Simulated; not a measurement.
The parent structure is SnO2 in the rutile structure (space group P4_2/mnm, No. 136; a = 4.7685 Å, c = 3.2114 Å). Axes: x, y, z lie along a, b, c of the conventional cell.

All numbers come from PBEsol (plane waves to 420 eV, PAW, scalar-relativistic without spin-orbit coupling), earlier PAW set.

Base values:

- Valence-band top at Γ = 0.00, -0.77, -0.77 eV
- Pressure = 0.00 GPa
- Band gap = 0.92 eV

One thing is altered: the symmetric strain tensor [0.0050 0.0036 0.0078; 0.0036 0.0155 -0.0008; 0.0078 -0.0008 -0.0350]; the atoms relax in the strained cell.

Question: Predict the new valence-band top at Γ, pressure and band gap.

Answer: The valence-band top at Γ (three highest levels, from the VBM) goes from 0.00, -0.77, -0.77 eV to 0.00, -0.82, -0.87 eV; the pressure (mean of the normal stresses, compression positive) goes from zero to 4.87 GPa; the band gap goes up by 0.29 eV, from 0.92 eV to 1.21 eV.

Gaps are Kohn–Sham eigenvalue differences; semilocal functionals usually give less than the measured gap. No phonon test of stability was made.

The program is a quantum-chemistry and plane-wave code.
